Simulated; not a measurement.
Start of a relaxation of (GaAs)1/(ZnSe)17 zinc blende (110) superlattice on Ge (the substrate's cell is 0.3 % off cubic on its mesh, so the two in-plane strains differ):

```xyz
36
Lattice="4.0776 0.0000 0.0000 0.0000 5.7506 0.0000 0.0000 0.0000 36.4882" Properties=species:S:1:pos:R:3 pbc="T T T"
Ga     0.0000     0.0000     0.0000
As     2.0388     1.4377     0.0000
Zn     2.0388     2.8753     2.0298
Se     0.0000     4.3130     2.0298
Zn     0.0000     0.0000     4.0566
Se     2.0388     1.4377     4.0566
Zn     2.0388     2.8753     6.0834
Se     0.0000     4.3130     6.0834
Zn     0.0000     0.0000     8.1102
Se     2.0388     1.4377     8.1102
Zn     2.0388     2.8753    10.1370
Se     0.0000     4.3130    10.1370
Zn     0.0000     0.0000    12.1637
Se     2.0388     1.4377    12.1637
Zn     2.0388     2.8753    14.1905
Se     0.0000     4.3130    14.1905
Zn     0.0000     0.0000    16.2173
Se     2.0388     1.4377    16.2173
Zn     2.0388     2.8753    18.2441
Se     0.0000     4.3130    18.2441
Zn     0.0000     0.0000    20.2709
Se     2.0388     1.4377    20.2709
Zn     2.0388     2.8753    22.2977
Se     0.0000     4.3130    22.2977
Zn     0.0000     0.0000    24.3245
Se     2.0388     1.4377    24.3245
Zn     2.0388     2.8753    26.3513
Se     0.0000     4.3130    26.3513
Zn     0.0000     0.0000    28.3781
Se     2.0388     1.4377    28.3781
Zn     2.0388     2.8753    30.4048
Se     0.0000     4.3130    30.4048
Zn     0.0000     0.0000    32.4316
Se     2.0388     1.4377    32.4316
Zn     2.0388     2.8753    34.4584
Se     0.0000     4.3130    34.4584
```

Level of theory: PBE (plane waves to 420 eV, PAW). Scalar-relativistic, without spin–orbit coupling. Its k-point mesh 8×6×1, Fermi–Dirac width 0.01 eV.

Held fixed: cell quantities a, b, angles; free forces relaxed under 0.02 eV/Å.

### Question
What does it relax into, and how much energy is released?

### Answer
The energy falls by 0.060 eV, and the end has space group Pmm2, which the start had and the run cannot lower.

```xyz
36
Lattice="4.0776 0.0000 0.0000 0.0000 5.7506 0.0000 0.0000 0.0000 36.4197" Properties=species:S:1:pos:R:3 pbc="T T T"
Ga     0.0000     0.0237     0.0000
As     2.0388     1.3915     0.0000
Zn     2.0388     2.8043     1.9861
Se     0.0000     4.2889     2.0321
Zn     0.0000     0.0204     4.0559
Se     2.0388     1.4450     4.0748
Zn     2.0388     2.8868     6.0916
Se     0.0000     4.3163     6.0738
Zn     0.0000     0.0100     8.0989
Se     2.0388     1.4398     8.1091
Zn     2.0388     2.8856    10.1286
Se     0.0000     4.3156    10.1224
Zn     0.0000     0.0094    12.1448
Se     2.0388     1.4393    12.1479
Zn     2.0388     2.8849    14.1686
Se     0.0000     4.3149    14.1667
Zn     0.0000     0.0092    16.1884
Se     2.0388     1.4391    16.1890
Zn     2.0388     2.8846    18.2099
Se     0.0000     4.3146    18.2099
Zn     0.0000     0.0092    20.2314
Se     2.0388     1.4391    20.2307
Zn     2.0388     2.8849    22.2512
Se     0.0000     4.3149    22.2530
Zn     0.0000     0.0094    24.2750
Se     2.0388     1.4393    24.2718
Zn     2.0388     2.8856    26.2912
Se     0.0000     4.3156    26.2974
Zn     0.0000     0.0100    28.3208
Se     2.0388     1.4398    28.3107
Zn     2.0388     2.8868    30.3281
Se     0.0000     4.3163    30.3459
Zn     0.0000     0.0204    32.3638
Se     2.0388     1.4450    32.3450
Zn     2.0388     2.8043    34.4337
Se     0.0000     4.2889    34.3876
```
